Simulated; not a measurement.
**GeIr (Pnma, No. 62)**

Calculation: r²SCAN+rVV10 (PAW).

Run with plane-wave cutoff 500 eV, 8×12×6 k mesh (along the axes of the cell as run), Fermi–Dirac smearing 0.05 eV, no spin polarisation, scalar-relativistic PAW data made under PBE.

Cell (relaxed at this level):

Space group Pnma (No. 62); a = 5.557 Å, b = 3.561 Å, c = 6.255 Å, α = 90.00°, β = 90.00°, γ = 90.00°

| atom | site | symmetry | x | y | z |
|---|---|---|---|---|---|
| Ge | 4c | .m. | 0.1919 | 0.2500 | 0.4218 |
| Ir | 4c | .m. | 0.0021 | 0.2500 | 0.7920 |

```yaml
band_gap: zero (no gap)
```

Spin–orbit coupling is not included.

Computed values are for the static lattice.
